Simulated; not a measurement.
Start from Mg$_{2}$Ge in the anti-fluorite structure (space group Fm-3m, No. 225; a = 6.364 Å).

One thing is altered: every Ge is replaced by Re; the structure is relaxed again.

Levels (PAW, earlier PAW set): PBEsol (420 eV, scalar-relativistic without spin-orbit coupling); PBEsol+SOC (420 eV, noncollinear with spin-orbit coupling).

The geometry is relaxed with PBEsol.

```
Item               Value
---------------  -------
PBEsol pressure  0.0 GPa
```

With PBEsol+SOC at the same geometry, the pressure goes from zero to 0.6 GPa.

Single points use the geometry relaxed with PBEsol. The spin-orbit shifts are approximate. Whether these cells are dynamically stable was not tested. As relaxed here, Mg2Re is a hypothetical phase, not in the database extracts checked. The runs without spin-orbit coupling are not spin-polarised. An odd electron count without spin: Mg2Re. Mg2Re has a high density of states at the Fermi level and may be magnetic at this level.
